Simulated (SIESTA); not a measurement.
A self-consistent single point of La (P-1, 2 atoms in the cell) with SIESTA.

Method of the run: GGA PBE, numerical atomic orbitals DZP, PseudoDojo PBE standard norm-conserving potentials (rewritten from UPF to PSML) (SIESTA).

```yaml
crystal:
  lattice:
    - [3.76095, 0.00000, 0.00000]
    - [-1.88048, 3.25708, 0.00000]
    - [0.00000, 0.00000, 6.10626]
  atoms:
    - { symbol: La, position: [0.32911, 0.66801, 0.24874] }
    - { symbol: La, position: [0.67089, 0.33199, 0.75126] }
```

Reference input (self-consistent single point, DFT, GGA PBE, numerical atomic orbitals DZP, PseudoDojo PBE standard norm-conserving potentials (rewritten from UPF to PSML)): XC.functional = GGA; XC.authors = PBE; potentials = PseudoDojo PBE standard; PAO.BasisSize = DZP; PAO.EnergyShift = 0.005 Ry; MeshCutoff = 300 Ry; kgrid.MonkhorstPack = 8 8 5; OccupationFunction = FD; ElectronicTemperature = 100 meV; MaxSCFIterations = 150; SCF.Mixer.Method = Pulay; SCF.Mixer.Weight = 0.25. This run's input differs from it in these lines:

```diff
@@ -24,3 +24,3 @@
 PAO.BasisSize                DZP
-PAO.EnergyShift              0.005 Ry
+PAO.EnergyShift              0.02 Ry
 MeshCutoff                   300 Ry
```

Output (repeated stretches shortened):

```
        iscf     Eharris(eV)        E_KS(eV)     FreeEng(eV)     dDmax    Ef(eV) dHmax(eV)
   scf:    1    -1903.863203    -1907.322213    -1907.427525  1.542745 -3.590050  2.558612
   scf:    2    -1907.796430    -1907.567683    -1907.675027  0.064226 -3.693145  1.635490
   scf:    3    -1907.849907    -1907.733638    -1907.844531  0.107406 -3.876590  0.018970
   scf:    4    -1907.733806    -1907.733724    -1907.844622  0.001149 -3.875404  0.009307
   scf:    5    -1907.733937    -1907.733838    -1907.844693  0.001777 -3.869879  0.001956
   scf:    6    -1907.733863    -1907.733851    -1907.844693  0.000276 -3.869426  0.002368
   scf:    7    -1907.733852    -1907.733851    -1907.844694  0.000186 -3.869337  0.000273
   scf:    8    -1907.733850    -1907.733851    -1907.844694  0.000023 -3.869316  0.000019
SCF Convergence by DM+H criterion
max |DM_out - DM_in|         :     0.0000228702
max |H_out - H_in|      (eV) :     0.0000187348
SCF cycle converged after 8 iterations

Using DM_out to compute the final energy and forces

siesta: E_KS(eV) =            -1907.7339

siesta: E_KS - E_eggbox =     -1907.7339

siesta: Atomic forces (eV/Ang):
     1   -0.020964    0.003198    0.011766
     2    0.020964   -0.003198   -0.011766
   Tot   -0.000000   -0.000000   -0.000000
   Max    0.020964
   Res    0.014002    sqrt( Sum f_i^2 / 3N )
   Max    0.020964    constrained

Stress tensor Voigt[x,y,z,yz,xz,xy] (kbar):       13.11       12.82       -0.51       -0.23        0.13       -1.13
(Free)E + p*V (eV/cell)    -1908.2403
Target enthalpy (eV/cell)    -1907.8447

siesta: Program's energy decomposition (eV):
siesta: FreeEng =     -1907.844694

   [... lines left out ...]
siesta: Cell volume =         74.800005 Ang**3
siesta:          -8.47329766         -8.52749251  kBar
   [... lines left out ...]

             -0.013  -0.032  -0.022
   2 11.000   1.975   0.654   0.008   1.925   1.930   1.925   0.213   0.185
              0.213   0.415   0.418   0.424   0.420   0.415  -0.022  -0.031

             -0.013  -0.032  -0.022

mulliken: Qtot =       22.000

Mulliken Atomic Populations:
Atom #   charge [q] valence [e]  Species
     1    -0.000000   11.000000  La
     2     0.000000   11.000000  La
 Total     0.000000
```

The run converged in 8 iterations. Against the reference run the free energy rises by 883 meV/atom, the pressure goes from 2.56 to -0.85 GPa and the largest force goes from 0.038 to 0.024 eV/Å.

The starting cell was generated: these elements placed on a structure prototype, without a prior relaxation; it need not be a known phase or ordering of this composition. Its atoms were displaced at random from the sites of space group no. 194. Values carry the incompleteness of an atom-centred basis.
